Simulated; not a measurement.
## Several settings converged on the (001) slab of Ba(MgSb)2 (cut from a parent of space group no. 164; 5 atoms in the cell)

```xyz
5
Lattice="4.7841 0.0000 0.0000 -2.3921 4.1432 0.0000 0.0000 0.0000 20.1631" Properties=species:S:1:pos:R:3 pbc="T T T"
Ba     0.0000     0.0000    10.0815
Mg     2.3921     1.3811    13.1631
Mg     0.0000     2.7621     7.0000
Sb     2.3921     1.3811     7.8767
Sb     0.0000     2.7621    12.2863
```

Base method: PBEsol, default PAW files made with PBE (plane waves).

Base settings: basis.ecutwfc = 30.9 Ry; kpoints.mp_grid.grid = 6 6 1; hamiltonian.xc = pbesol; hamiltonian.pseudopotentials = {kind: paw} (the program's default PAW files); scf.occupations.method = fermi_dirac; scf.occupations.width = 0.0037 Ry.

The count of work is k-points × plane waves × bands × iterations; it is no time. Core times come from one kind of shared machine, to one figure; runs under 30 s give none.

**The vacuum**

The mesh stays at the base's, so the ladder's end is converged at best in this setting alone.

Only quantities that move along the ladder and can be compared are tabulated.

```tsv
vacuum between outermost atoms (Å)	free energy less the last step's (meV/atom)	largest difference of a force vector from the last step's (eV/Å)	gap on the mesh (eV)	count of work / last
3.0	-157.43	0.778	0.780	0.25
4.0	-37.96	0.276	0.543	0.32
5.0	-4.63	0.059	0.600	0.36
6.0	0.66	0.004	0.735	0.39
7.0	0.73	0.002	0.823	0.42
8.0	0.39	0.002	0.877	0.39
10.0	0.07	0.000	0.925	0.45
12.0	0.01	0.000	0.937	0.51
14.0	0.01	0.000	0.940	0.56
17.0	0.01	0.000	0.941	0.73
20.0	0.00	0.000	0.941	0.72
25.0	0.01	0.000	0.941	0.86
30.0	0.00	0.000	0.941	1.0
```

Smallest vacuum between outermost atoms (Å) that holds the free energy within 0.5 meV/atom of the last step, with all finer ones: 8.0, at 0.39 of the last step's count of work; the step before is off by 0.73 meV/atom.

Smallest vacuum between outermost atoms (Å) that holds the forces within 0.01 eV/Å of the last step, with all finer ones: 6.0, at 0.39 of the last step's count of work; the step before is off by 0.059 eV/Å.

Smallest vacuum between outermost atoms (Å) that holds the gap on the mesh within 0.02 eV of the last step, with all finer ones: 10.0, at 0.45 of the last step's count of work; the step before is off by 0.064 eV.

**The plane-wave cutoff**

The mesh stays at the base's, so the ladder's end is converged at best in this setting alone.

Only quantities that move along the ladder and can be compared are tabulated.

```csv
basis.ecutwfc,free energy less the last step's (meV/atom),largest difference of a force vector from the last step's (eV/Å),gap on the mesh (eV),count of work / last
15.4 Ry,3271.82,0.065,0.867,0.13
18.4 Ry,555.70,0.025,0.918,0.16
21.7 Ry,64.42,0.004,0.936,0.21
26.1 Ry,2.39,0.001,0.940,0.28
30.9 Ry,0.69,0.000,0.940,0.31
37.1 Ry,0.12,0.000,0.940,0.47
46.3 Ry,0.05,0.000,0.940,0.65
61.7 Ry,0.00,0.000,0.940,1.0
```

Coarsest basis.ecutwfc that holds the forces within 0.01 eV/Å of the last step, with all finer ones: 21.7 Ry, at 0.21 of the last step's count of work; the step before is off by 0.025 eV/Å.

Coarsest basis.ecutwfc that holds the free energy within 5 meV/atom of the last step, with all finer ones: 26.1 Ry, at 0.28 of the last step's count of work; the step before is off by 64 meV/atom.

Coarsest basis.ecutwfc that holds the gap on the mesh within 0.05 eV of the last step, with all finer ones: 18.4 Ry, at 0.16 of the last step's count of work; the step before is off by 0.073 eV.

**The depth of the relaxed slab**

On the (001) slab of Ba(MgSb)2 (cut from a parent of space group no. 164; 10 atoms in the cell), and deeper slabs.

In this ladder: relax = atoms; relax.f_tol = 0.02 eV/Å.

The mesh stays at the base's, so the ladder's end is converged at best in this setting alone.

Only quantities that move along the ladder and can be compared are tabulated.

```csv
atoms,gap on the mesh (eV),relaxation steps,core time / last (rough)
10,0.995,4,0.2
15,0.923,4,0.5
20,0.889,4,1
```

Smallest size that holds the gap on the mesh within 0.05 eV: not settled: the last two steps still differ by 0.034 eV, over half the tolerance, so the ladder does not show it.

On the base run: the starting cell comes from a database of computed structures (which also holds hypothetical and non-ambient phases and stackings), without a prior relaxation at this level. The slab is cut from that crystal, and its faces are unrelaxed. Its lattice was rescaled by up to half a per cent. Spin-orbit coupling is off.

Left out of this page: 1 run of the series outside the window shown, repeating another row's setting, or not comparable.

Keys are those of the program.
